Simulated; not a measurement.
For CsCl-type PdIn, r²SCAN+SOC (PAW) gives:

| Property | Result |
|---|---|
| lattice constant a | 3.266 Å |
| bulk modulus | 133 GPa |

### Question
What does HSE06 (PAW) give for the same quantities?

### Answer

- lattice constant a: 3.270 Å (goes up by 0.1 %)
- bulk modulus: 129 GPa (decreases by 3.0 %)

Changes are worked out from the printed values.

Unless a cell is named, each level is at its own relaxed cell (r²SCAN+SOC 17.43, HSE06 17.48 Å³/atom).

The program's density-functional and Hartree–Fock values are scalar-relativistic unless marked +SOC, with PAW data made under PBE.
